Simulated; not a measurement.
Start of a relaxation of PtS2 on HfS2 (HfS2 octahedral (1T); PtS2 octahedral (1T); facing atoms over hollows or bridges; layers strained to one cell):

```yaml
crystal:
  lattice:
    - [3.61773, 0.00000, 0.00000]
    - [-1.80887, 3.13305, 0.00000]
    - [0.00000, 0.00000, 26.46000]
  atoms:
    - { symbol: S, position: [0.66667, 0.33333, 0.34014] }
    - { symbol: Hf, position: [0.00000, 0.00000, 0.39494] }
    - { symbol: S, position: [0.33333, 0.66667, 0.44974] }
    - { symbol: S, position: [0.00000, 0.00000, 0.56689] }
    - { symbol: Pt, position: [0.66667, 0.33333, 0.61338] }
    - { symbol: S, position: [0.33333, 0.66667, 0.65986] }
```

These are PBE+D3(BJ) (plane waves to 420 eV, PAW) values and carry that method's errors. No spin–orbit coupling. Its k-point mesh 9×9×1, Fermi–Dirac width 0.01 eV. A dipole correction is on.

Held fixed: the whole cell; free forces relaxed under 0.012 eV/Å.

Task: What does it relax into, and how much energy is released?

Result: The energy falls by 0.027 eV, and the end has space group P3m1, which the start had and the run cannot lower; the largest move of an atom within the cell is 0.177 Å (S6).

```yaml
crystal:
  lattice:
    - [3.61773, 0.00000, 0.00000]
    - [-1.80887, 3.13305, 0.00000]
    - [0.00000, 0.00000, 26.46000]
  atoms:
    - { symbol: S, position: [0.66667, 0.33333, 0.34547] }
    - { symbol: Hf, position: [0.00000, 0.00000, 0.40042] }
    - { symbol: S, position: [0.33333, 0.66667, 0.45529] }
    - { symbol: S, position: [0.00000, 0.00000, 0.56283] }
    - { symbol: Pt, position: [0.66667, 0.33333, 0.60778] }
    - { symbol: S, position: [0.33333, 0.66667, 0.65316] }
```
